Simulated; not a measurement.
## What x(N) = 0.667, 6 atoms, R32 does to MoP

The reference is MoP (space group P-6m2, No. 187; a = 3.241 Å, c = 3.195 Å).

The other end (x = 1) is MoN (space group P-6m2, No. 187; a model cell, its experimental status unchecked): 10.18 Å³/atom, gap zero; this end may not be an ambient phase.

One thing is altered: N replaces 66.7 % of the P, ordered in a cell of 6 atoms (starting symmetry R32) and fully relaxed.

The values are results of PBE, no spin-orbit coupling, not measurements. Settings: 12×12×12 k-points, 0.05 eV Fermi–Dirac smearing, for the changed cell.

```json
[
 {"quantity": "volume per atom", "base": "14.53 Å³", "changed": "11.93 Å³", "shift": "-2.60 Å³"},
 {"quantity": "density", "base": "7.25 g/cm³", "changed": "8.04 g/cm³", "shift": "+0.79 g/cm³"},
 {"quantity": "band gap", "base": "zero", "changed": "zero", "shift": "–"},
 {"quantity": "mixing energy (to 0.01 eV only: unlike meshes or grids) (against an end that may be hypothetical)", "base": "–", "changed": "+0.25 eV/atom", "shift": "–"},
 {"quantity": "mean first-shell distances", "base": "–", "changed": "P–Mo 2.356 Å (end compound 2.460 Å), N–Mo 2.279 Å (end compound 2.186 Å)", "shift": "–"}
]
```

Each cell is one ordered arrangement of few atoms, which overstates ordering effects compared with a random alloy. No phonon test of stability was made. The final runs are not spin-polarised. An odd electron count without spin: Mo3PN2, MoP and MoN.
